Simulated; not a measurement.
Start of a relaxation of tetragonal WSi2 (1 1 0) on silicon (1 1 1) (film strained to the substrate, started from cuts of the bulks and a machine-learned relaxation; slabs Si40 and Si24W12, which can lie off the formulas), prepared with a machine-learned potential:

```yaml
crystal:
  lattice:
    - [7.73575, 0.00000, -0.00876]
    - [3.86787, 6.69935, 0.00429]
    - [3.35407, 1.98869, 25.90420]
  atoms:
    - { symbol: Si, position: [0.05496, 0.19365, 0.04122] }
    - { symbol: Si, position: [0.76665, 0.14887, 0.03821] }
    - { symbol: Si, position: [0.16994, 0.61629, 0.03866] }
    - { symbol: Si, position: [0.88164, 0.56527, 0.04222] }
    - { symbol: Si, position: [0.18842, 0.10528, 0.12544] }
    - { symbol: Si, position: [0.69673, 0.10433, 0.12696] }
    - { symbol: Si, position: [0.19931, 0.60149, 0.12615] }
    - { symbol: Si, position: [0.71087, 0.59842, 0.12586] }
    - { symbol: Si, position: [0.85875, 0.76015, 0.15829] }
    - { symbol: Si, position: [0.35940, 0.76093, 0.15391] }
    - { symbol: Si, position: [0.85301, 0.25918, 0.16043] }
    - { symbol: Si, position: [0.35325, 0.25991, 0.15587] }
    - { symbol: Si, position: [0.83289, 0.72999, 0.24959] }
    - { symbol: Si, position: [0.33374, 0.72996, 0.24762] }
    - { symbol: Si, position: [0.83161, 0.22956, 0.25091] }
    - { symbol: Si, position: [0.33170, 0.23029, 0.24856] }
    - { symbol: Si, position: [0.48889, 0.38807, 0.27996] }
    - { symbol: Si, position: [0.99096, 0.38767, 0.28030] }
    - { symbol: Si, position: [0.49073, 0.88706, 0.27918] }
    - { symbol: Si, position: [0.99245, 0.88551, 0.27997] }
    - { symbol: Si, position: [0.46449, 0.35937, 0.37188] }
    - { symbol: Si, position: [0.96551, 0.35980, 0.37185] }
    - { symbol: Si, position: [0.46627, 0.85821, 0.37074] }
    - { symbol: Si, position: [0.96730, 0.85631, 0.37142] }
    - { symbol: Si, position: [0.12475, 0.01647, 0.40050] }
    - { symbol: Si, position: [0.62465, 0.01556, 0.40134] }
    - { symbol: Si, position: [0.12390, 0.51450, 0.40418] }
    - { symbol: Si, position: [0.62308, 0.51672, 0.40255] }
    - { symbol: Si, position: [0.09875, 0.99052, 0.49101] }
    - { symbol: Si, position: [0.60113, 0.98619, 0.49270] }
    - { symbol: Si, position: [0.09657, 0.48408, 0.49834] }
    - { symbol: Si, position: [0.59468, 0.49120, 0.49490] }
    - { symbol: Si, position: [0.75111, 0.64715, 0.52595] }
    - { symbol: Si, position: [0.24964, 0.65294, 0.52494] }
    - { symbol: Si, position: [0.75855, 0.14582, 0.52309] }
    - { symbol: Si, position: [0.26498, 0.13178, 0.52599] }
    - { symbol: Si, position: [0.63677, 0.66505, 0.61366] }
    - { symbol: Si, position: [0.14394, 0.76800, 0.61006] }
    - { symbol: Si, position: [0.81776, 0.05645, 0.61087] }
    - { symbol: Si, position: [0.31772, 0.96652, 0.61177] }
    - { symbol: Si, position: [0.21931, 0.83353, 0.69859] }
    - { symbol: Si, position: [0.55913, 0.17350, 0.68036] }
    - { symbol: Si, position: [0.89344, 0.50632, 0.67918] }
    - { symbol: Si, position: [0.88791, 0.17748, 0.68422] }
    - { symbol: Si, position: [0.23021, 0.50151, 0.67985] }
    - { symbol: Si, position: [0.55676, 0.84321, 0.69199] }
    - { symbol: Si, position: [0.36642, 0.46843, 0.78409] }
    - { symbol: Si, position: [0.70007, 0.80364, 0.78537] }
    - { symbol: Si, position: [0.03459, 0.14033, 0.78197] }
    - { symbol: Si, position: [0.02844, 0.80254, 0.78732] }
    - { symbol: Si, position: [0.36598, 0.14182, 0.78033] }
    - { symbol: Si, position: [0.70292, 0.46915, 0.78285] }
    - { symbol: Si, position: [0.51022, 0.10798, 0.86851] }
    - { symbol: Si, position: [0.84304, 0.44387, 0.86510] }
    - { symbol: Si, position: [0.18179, 0.77062, 0.87032] }
    - { symbol: Si, position: [0.17831, 0.44113, 0.86514] }
    - { symbol: Si, position: [0.51317, 0.77168, 0.87225] }
    - { symbol: Si, position: [0.83995, 0.11027, 0.86596] }
    - { symbol: Si, position: [0.64928, 0.74561, 0.97299] }
    - { symbol: Si, position: [0.98902, 0.07658, 0.95693] }
    - { symbol: Si, position: [0.32263, 0.40318, 0.96601] }
    - { symbol: Si, position: [0.31654, 0.07329, 0.97025] }
    - { symbol: Si, position: [0.64683, 0.41330, 0.96683] }
    - { symbol: Si, position: [0.98477, 0.74921, 0.96031] }
    - { symbol: W, position: [0.89215, 0.82838, 0.69806] }
    - { symbol: W, position: [0.21943, 0.16972, 0.69247] }
    - { symbol: W, position: [0.55407, 0.49960, 0.69807] }
    - { symbol: W, position: [0.03644, 0.47303, 0.77330] }
    - { symbol: W, position: [0.36999, 0.80523, 0.78153] }
    - { symbol: W, position: [0.70100, 0.14081, 0.77512] }
    - { symbol: W, position: [0.17942, 0.10504, 0.87247] }
    - { symbol: W, position: [0.50864, 0.43793, 0.87593] }
    - { symbol: W, position: [0.83990, 0.77286, 0.87591] }
    - { symbol: W, position: [0.32265, 0.74421, 0.95818] }
    - { symbol: W, position: [0.65407, 0.08030, 0.95597] }
    - { symbol: W, position: [0.98786, 0.41400, 0.95191] }
```

These are PBE (plane waves to 420 eV, PAW) values and carry that method's errors. Spin–orbit coupling is left out; the runs are not spin-polarised. Its k-point mesh 4×4×1, Fermi–Dirac width 0.05 eV.

Held fixed: cell quantities a, b, gamma; free forces relaxed under 0.04 eV/Å.

Q: What does it relax into, and how much energy is released?

A: The energy falls by 3.453 eV, and the end has space group P1.

```yaml
crystal:
  lattice:
    - [7.73574, 0.00003, 0.01379]
    - [3.86788, 6.69933, -0.01762]
    - [3.42935, 1.86066, 25.69789]
  atoms:
    - { symbol: Si, position: [0.06466, 0.13675, 0.03486] }
    - { symbol: Si, position: [0.74278, 0.13955, 0.04022] }
    - { symbol: Si, position: [0.19402, 0.61780, 0.04092] }
    - { symbol: Si, position: [0.90674, 0.57879, 0.03769] }
    - { symbol: Si, position: [0.18157, 0.10819, 0.12055] }
    - { symbol: Si, position: [0.68357, 0.11353, 0.13051] }
    - { symbol: Si, position: [0.20532, 0.60617, 0.13015] }
    - { symbol: Si, position: [0.71881, 0.60526, 0.12185] }
    - { symbol: Si, position: [0.85868, 0.76853, 0.15826] }
    - { symbol: Si, position: [0.36950, 0.76850, 0.15213] }
    - { symbol: Si, position: [0.84789, 0.26955, 0.15887] }
    - { symbol: Si, position: [0.33925, 0.26378, 0.15602] }
    - { symbol: Si, position: [0.82702, 0.74513, 0.24962] }
    - { symbol: Si, position: [0.33510, 0.74391, 0.24566] }
    - { symbol: Si, position: [0.82424, 0.24498, 0.25068] }
    - { symbol: Si, position: [0.31987, 0.24101, 0.24867] }
    - { symbol: Si, position: [0.47848, 0.40311, 0.27806] }
    - { symbol: Si, position: [0.97944, 0.40556, 0.28102] }
    - { symbol: Si, position: [0.48496, 0.90140, 0.28019] }
    - { symbol: Si, position: [0.99107, 0.89957, 0.27782] }
    - { symbol: Si, position: [0.45004, 0.37878, 0.37088] }
    - { symbol: Si, position: [0.94961, 0.38262, 0.37289] }
    - { symbol: Si, position: [0.45561, 0.87816, 0.37221] }
    - { symbol: Si, position: [0.96059, 0.87366, 0.36997] }
    - { symbol: Si, position: [0.11029, 0.03928, 0.39967] }
    - { symbol: Si, position: [0.61818, 0.03621, 0.40077] }
    - { symbol: Si, position: [0.10993, 0.53588, 0.40497] }
    - { symbol: Si, position: [0.60527, 0.53655, 0.40281] }
    - { symbol: Si, position: [0.08133, 0.01664, 0.49060] }
    - { symbol: Si, position: [0.59148, 0.00879, 0.49308] }
    - { symbol: Si, position: [0.08341, 0.50785, 0.49838] }
    - { symbol: Si, position: [0.57537, 0.51612, 0.49538] }
    - { symbol: Si, position: [0.73804, 0.66881, 0.52567] }
    - { symbol: Si, position: [0.23024, 0.68082, 0.52650] }
    - { symbol: Si, position: [0.74124, 0.17342, 0.52618] }
    - { symbol: Si, position: [0.24921, 0.16088, 0.52247] }
    - { symbol: Si, position: [0.56061, 0.68515, 0.60810] }
    - { symbol: Si, position: [0.11753, 0.81884, 0.60913] }
    - { symbol: Si, position: [0.78317, 0.13206, 0.61795] }
    - { symbol: Si, position: [0.28626, 0.02315, 0.60892] }
    - { symbol: Si, position: [0.24385, 0.80337, 0.69422] }
    - { symbol: Si, position: [0.56233, 0.14083, 0.69075] }
    - { symbol: Si, position: [0.91891, 0.47436, 0.68788] }
    - { symbol: Si, position: [0.91830, 0.14739, 0.69284] }
    - { symbol: Si, position: [0.24030, 0.46654, 0.68991] }
    - { symbol: Si, position: [0.57761, 0.80779, 0.69207] }
    - { symbol: Si, position: [0.38189, 0.44908, 0.78027] }
    - { symbol: Si, position: [0.71507, 0.78017, 0.78154] }
    - { symbol: Si, position: [0.04654, 0.11612, 0.78271] }
    - { symbol: Si, position: [0.04808, 0.78154, 0.78076] }
    - { symbol: Si, position: [0.38185, 0.11542, 0.78253] }
    - { symbol: Si, position: [0.71582, 0.44939, 0.77959] }
    - { symbol: Si, position: [0.51848, 0.09300, 0.87075] }
    - { symbol: Si, position: [0.84992, 0.42565, 0.87084] }
    - { symbol: Si, position: [0.18800, 0.75740, 0.87163] }
    - { symbol: Si, position: [0.18786, 0.42658, 0.87087] }
    - { symbol: Si, position: [0.52097, 0.75752, 0.87151] }
    - { symbol: Si, position: [0.84970, 0.09313, 0.87052] }
    - { symbol: Si, position: [0.65477, 0.73803, 0.96290] }
    - { symbol: Si, position: [0.98687, 0.06835, 0.95504] }
    - { symbol: Si, position: [0.32620, 0.39211, 0.96555] }
    - { symbol: Si, position: [0.32978, 0.06648, 0.96136] }
    - { symbol: Si, position: [0.65126, 0.41120, 0.96759] }
    - { symbol: Si, position: [0.99133, 0.74128, 0.95828] }
    - { symbol: W, position: [0.91301, 0.80479, 0.69229] }
    - { symbol: W, position: [0.24046, 0.13541, 0.69850] }
    - { symbol: W, position: [0.57651, 0.47222, 0.69076] }
    - { symbol: W, position: [0.04680, 0.45052, 0.78219] }
    - { symbol: W, position: [0.38320, 0.77946, 0.78240] }
    - { symbol: W, position: [0.71495, 0.11564, 0.77966] }
    - { symbol: W, position: [0.18780, 0.09249, 0.87057] }
    - { symbol: W, position: [0.51941, 0.42460, 0.87197] }
    - { symbol: W, position: [0.85124, 0.75974, 0.87054] }
    - { symbol: W, position: [0.31914, 0.74243, 0.95862] }
    - { symbol: W, position: [0.66239, 0.06709, 0.95758] }
    - { symbol: W, position: [0.99286, 0.40194, 0.95541] }
```
